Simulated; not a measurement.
**Li on the 1x1 (111) surface of fcc Pd, one in a 1x1 cell, started at the site 'top Pd'**

The numbers are results of PBE (plane waves to 420 eV, PAW), not measurements.

Model: 5-atom slab, 6.8 Å thick at the start under the adsorbate (thin: gaps and levels are the slab's own), 12x12x1 mesh, Fermi-Dirac 0.1 eV, dipole correction, 2 atoms held, the rest relaxed; held to the start's symmetry, so lower structures may exist; no spin, no spin-orbit, no U, no dispersion correction. At the end it is bonded to Pd. In PBE this state lies 0.48 eV over the lowest of the starts that converged ('bridge Pd-Pd (span 2.8 Å)').

- adsorption energy against an atom of bcc Li: -0.36 eV
- work function of the top face: 3.93 eV
- change of the work function: -1.30 eV
- change of the step from the bottom to the top vacuum level, against the clean slab: -1.28 eV
- energy released by relaxation: 0.15 eV
- height of the binding atom over the mean of the host atoms within 0.3 Å of the top one: 2.340 Å
- nearest host atom of the binding atom: Pd at 2.34 Å
- largest move of a host atom: 0.04 Å
- cost: roughly 40 core-seconds

A negative adsorption energy means that the adsorbate is more stable on the surface than in its reference.
